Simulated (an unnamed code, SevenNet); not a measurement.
For Si (model structure, started from the lonsdaleite type, P6₃/mmc, No. 194, 4 atoms in the cell), the machine-learned potential SevenNet-0 (trained on PBE and PBE+U data) gives:

```
Quantity                          Value
------------------------------  -------
equilibrium lattice constant a  3.848 Å
c axis length                   6.398 Å
```

Problem. What does r²SCAN+rVV10 in the unnamed code (plane waves, PAW) give for the same quantities?

Solution. 
- lattice constant a: 3.825 Å (decreases by 0.6 %)
- lattice parameter c: 6.334 Å (falls by 1.0 %)

Changes are worked out from the printed values.

Unless a cell is named, each level is at its own relaxed cell (SevenNet-0 20.51, r²SCAN+rVV10 20.07 Å³/atom).

The unnamed code's density-functional and Hartree–Fock values are scalar-relativistic unless marked +SOC, with PAW data made under PBE.

A model structure was made by putting elements into a prototype or built by hand; it is no filed structure, need not be a known phase, and can be a saddle point held by its symmetry.

The unnamed code is a quantum-chemistry and plane-wave program.
